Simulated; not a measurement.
**Point defect Ge_Al in wurtzite AlN**

All values below come from PBE, PAW (plane waves to 420 eV). A 3×2×2 supercell of 96 sites was used; the energies come from a 2×2×2 shifted sampling of its zone. Site at the start: the Al site. Finite-size correction: monopole term and site-potential alignment. Dielectric constants: PBE linear response of the host. Host gap at this level: 4.03 eV. These values are not converged in cell size to better than tenths of an eV. PBE underestimates the host's gap, which shifts levels and can delocalise carriers. Spin–orbit coupling is left out. Each state is the lowest found from its start.

Formation energies E_f are given with the Fermi level at the valence-band maximum. Chemical conditions: N-rich (Δμ(Al) = -2.74 eV, Δμ(Ge) = -0.009 eV, bounded by Ge3N4 (P31c); only phases computed here count, gases as isolated molecules at 0 K). Reference phases: Al: fcc Al, Ge: germanium.

```
charge         moment (μB)  largest move off a lattice site (Å)  image correction with alignment (eV)  E_f, N-rich (eV)
------  ------------------  -----------------------------------  ------------------------------------  ----------------
+1      not spin-polarised                                 0.04                                  0.32             -1.83
0                      1.0                                 0.17                                  0.00              2.12
−1      not spin-polarised                                 0.85                                  0.07              5.40
```

Only one start was run for each charge, so other distortions may lie lower.

Transition levels above the valence-band maximum: ε(+1/0) = 3.95 eV; ε(0/−1) = 3.27 eV. On the lower envelope of the bound states, inside the gap: (+1/−1) at 3.61 eV; the others aren't thermodynamic.

Flagged in the runs: a host whose relaxation on this sampling wasn't shown to rest, a strain field that reaches the edge of the cell.
